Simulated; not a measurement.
KNbO3 (Amm2), the program with PBEsol with spin-orbit coupling, rigid bands. Band gap 1.95 eV, N_c = 1.05e19 cm⁻³ and N_v = 2.45e20 cm⁻³ at 300 K, conductivity masses along z (a = (3.96, 0.00, 0.00) Å; b = (0.00, 2.84, 2.85) Å; c = (0.00, -2.84, 2.85) Å) of 0.679 mₑ (electrons) and 2.39 mₑ (holes). Take k_BT = 0.02585 eV.

Q: What built-in voltage has an abrupt junction with N_A = 1e17 and N_D = 1e18 cm⁻³, all dopants ionised?

A: V_bi = E_g/e − (k_BT/e) ln(N_c N_v/(N_A N_D)) = 1.95 − 0.02585 × 10.16 = 1.69 V, for the computed gap.

Q: A film of it is 8 nm thick, with its normal along the direction named. Estimate the confinement energies in an infinite well.

A: ħ²π²/(2m t²) = 0.376 eV·nm²/(m/mₑ × t²) gives 8.65 meV for electrons and 2.46 meV for holes, so the gap would widen to about 1.96 eV. Finite barriers and nonparabolic bands lower this, and with several valleys or bands the heaviest mass along the normal sets the lowest level, not this average.

Q: What thermal injection velocity √(2k_BT/πm) limits a ballistic channel along the direction named?

A: 6.53e6 cm/s for electrons and 3.48e6 cm/s for holes, a ratio of √(m_h/m_e) = 1.88, for dilute carriers.

Rigid bands with the computed gap; masses take one relaxation time for all states.

Formula and space group known from diffraction (Crystallography Open Database), not checked to be the room-temperature form: KNbO3 (Amm2).
